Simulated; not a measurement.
# ZrS2: stress against strain

ZrS2 (1T layered, P-3m1, 21.814 Å³/atom at rest, c along z) under a strain ε along c (axis z), the other axes held. PBE-D3(BJ) in a plane-wave DFT program (PAW, default set), 420 eV, 10×10×6 Γ-centred mesh, Fermi-Dirac smearing 0.05 eV; ions are relaxed within the symmetry of each cell. Stress is positive for a compressed cell.

Here s stands for strain and y for stress zz.

| strain (%) | stress zz (GPa) |
|---|---|
| -1.50 | 0.78 |
| -1.00 | 0.51 |
| -0.50 | 0.24 |
| 0.00 | 0.00 |
| 0.50 | -0.21 |
| 1.00 | -0.40 |
| 1.50 | -0.61 |
| 3.00 | ? |

The 7 complete rows are fitted with a straight line, y against s. Means: s 0, y 0.044. About the means, the sum of products is -3.2200 and the sum of squares of s is 7.0000; the slope is their ratio. Least squares gives y = 0.044 - 0.4600·s. Residuals (row less fit): 0.046, 0.006, -0.034, -0.044, -0.024, 0.016, 0.036; standard error 0.038 (degrees of freedom: 5). The slope gives the elastic constant C33 = 46 ± 1.5 GPa.

Q: What does the fit predict for y at s = 3.00, and how far is the calculated value from it?

A: y = 0.044 - 0.4600 × 3.0 = -1.336 GPa. The calculation gives -1.05 GPa, 0.286 GPa above the prediction (15.6 % of the range of y in the table once this row is filled in). The row lies outside the fitted rows, so this is an extrapolation. From the scatter of the fitted rows alone, a prediction at this place has a standard error of 0.060 GPa, so the miss is 4.8 times that.

One order more, fitted to all 13 runs of the series, follows each within 0.02, so the miss is the next term of a smooth law. Rows are the converged runs of the series near zero and its far end; series whose fitted rows scatter by over a few per cent of the range, as at a crossing or softening among them, aren't shown in this form. Most that stay on the fit to the last digits aren't either.
